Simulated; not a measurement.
AlB2-type HfB2, treated with r²SCAN (PAW).

Numerical settings: plane-wave cutoff 600 eV, 24×24×18 k mesh (along the axes of the cell as run), Fermi–Dirac smearing of 0.093 eV (set automatically), scalar-relativistic PAW data made under PBE.

Computed at the level's own relaxed cell.

Hill averages of the elastic tensor: K = 256.3 GPa, G = 253.3 GPa. Volume 9.880 Å³/atom, mean atomic mass 66.704 u.

Task: Work out the density, the sound velocities of a polycrystal and the elastic Debye temperature, and Pugh's ratio at this level.

Result: ρ = 1.66054 × 66.704/9.880 = 11.211 g/cm³. v_l = √[(K + 4G/3)/ρ] = 7.279 km/s and v_t = √(G/ρ) = 4.753 km/s. The mean follows from 3/v_m³ = 1/v_l³ + 2/v_t³: v_m = 5.210 km/s. Θ_D = (ħ/k_B) v_m (6π²/V)^(1/3) = 76.38 K Å s/km × 5.210 × 1.8165 Å⁻¹ = 723 K, counting all atoms of the cell. K/G = 1.01, to be set beside Pugh's rough bound of 1.75 between brittle and ductile metals.

The program is a code for electronic structure.
